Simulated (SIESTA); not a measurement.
A self-consistent single point of CdHgSe2 (R3m, 4 atoms in the cell) with SIESTA.

Level of theory: SIESTA with GGA PBEsol, numerical atomic orbitals DZP, PseudoDojo PBEsol standard norm-conserving potentials (rewritten from UPF to PSML).

```
CdHgSe2
1.0
    2.20311     1.27197     7.18780
   -2.20311     1.27197     7.18780
    0.00000    -2.54393     7.18780
Cd Hg Se
1 1 2
Direct
  0.50033   0.50033   0.50033
  0.99985   0.99985   0.99985
  0.87420   0.87420   0.87420
  0.37560   0.37560   0.37560
```

Reference input (self-consistent single point, DFT, LDA PW92, numerical atomic orbitals DZP, PseudoDojo LDA standard norm-conserving potentials (rewritten from UPF to PSML)): XC.functional = LDA; XC.authors = PW92; potentials = PseudoDojo LDA standard; PAO.BasisSize = DZP; PAO.EnergyShift = 0.01 Ry; MeshCutoff = 350 Ry; kgrid.MonkhorstPack = 6 6 6; OccupationFunction = FD; ElectronicTemperature = 0.1 eV; MaxSCFIterations = 150; SCF.Mixer.Method = Pulay; SCF.Mixer.Weight = 0.25. This run's input differs from it in these lines:

```diff
@@ -1,2 +1,2 @@
-# files in the folder: Cd.psml Hg.psml Se.psml (PseudoDojo LDA standard)
+# files in the folder: Cd.psml Hg.psml Se.psml (PseudoDojo PBEsol standard)
 SystemName  CdHgSe2
@@ -25,4 +25,4 @@
 
-XC.functional                LDA
-XC.authors                   PW92
+XC.functional                GGA
+XC.authors                   PBEsol
 PAO.BasisSize                DZP
```

Output, abridged:

```
        iscf     Eharris(eV)        E_KS(eV)     FreeEng(eV)     dDmax    Ef(eV) dHmax(eV)
   scf:    1   -15762.759984   -15837.927958   -15838.025466  0.736094 -0.232323 48.513017
   scf:    2   -15898.806952   -15883.631016   -15883.635436  1.146071 -2.798880  8.770746
   scf:    3   -15886.088381   -15885.080216   -15885.084229  0.118770 -3.062879  3.238321
   scf:    4   -15885.410533   -15885.308284   -15885.312464  0.081767 -3.183949  0.841495
   scf:    5   -15885.313029   -15885.316137   -15885.320321  0.045072 -3.345777  0.388498
   [... 2 lines left out ...]
   scf:    8   -15885.319622   -15885.319609   -15885.323820  0.002684 -3.330189  0.009936
   scf:    9   -15885.319610   -15885.319610   -15885.323821  0.000297 -3.331005  0.008628
   scf:   10   -15885.319612   -15885.319611   -15885.323822  0.000333 -3.331855  0.000283
   scf:   11   -15885.319611   -15885.319611   -15885.323822  0.000011 -3.331842  0.000149
SCF Convergence by DM+H criterion
max |DM_out - DM_in|         :     0.0000112743
max |H_out - H_in|      (eV) :     0.0001490124
SCF cycle converged after 11 iterations

Using DM_out to compute the final energy and forces

siesta: E_KS(eV) =           -15885.3196

siesta: E_KS - E_eggbox =    -15885.3196

siesta: Atomic forces (eV/Ang):
     1   -0.000000   -0.000000   -0.041150
     2   -0.000000   -0.000001    0.084373
     3    0.000000    0.000001    0.167740
     4    0.000000    0.000001   -0.228923
   Tot   -0.000000   -0.000000   -0.017960
   Max    0.228923
   Res    0.086291    sqrt( Sum f_i^2 / 3N )
   Max    0.228923    constrained

Stress tensor Voigt[x,y,z,yz,xz,xy] (kbar):       49.43       49.43       53.45       -0.00        0.00        0.00
(Free)E + p*V (eV/cell)   -15889.1533
   [... lines left out ...]
siesta: FreeEng =    -15885.323822
siesta: Cell volume =        120.853719 Ang**3
siesta:         -50.76797569        -63.80119556  kBar
   [... lines left out ...]
   4 16.642   1.800   0.036   1.642   1.592   1.642  -0.122  -0.076  -0.122
              2.001   2.001   2.001   2.001   2.001   0.050   0.045   0.056

              0.045   0.050

mulliken: Qtot =       72.000

Mulliken Atomic Populations:
Atom #   charge [q] valence [e]  Species
     1     0.188393   19.811607  Cd
     2     0.806742   19.193258  Hg
     3    -0.352796   16.352796  Se
     4    -0.642339   16.642339  Se
 Total     0.000000
```

The run converged in 11 iterations. Against the reference run the pressure goes from -7.08 to -5.08 GPa and the largest force goes from 0.239 to 0.229 eV/Å.

The starting cell comes from a database of computed structures (which also holds hypothetical and non-ambient phases and stackings), without a prior relaxation at this level. Its lattice was rescaled by a random factor within 2.5 % of one. Values carry the incompleteness of an atom-centred basis. With a pressure of about -5 GPa the cell is away from its equilibrium volume at this level. The run gives no clean gap (levels at the Fermi energy touch, overlap or are partly filled at this smearing), which alone does not show that the compound is a metal.

Cost on one core of a shared machine: roughly 2 min.
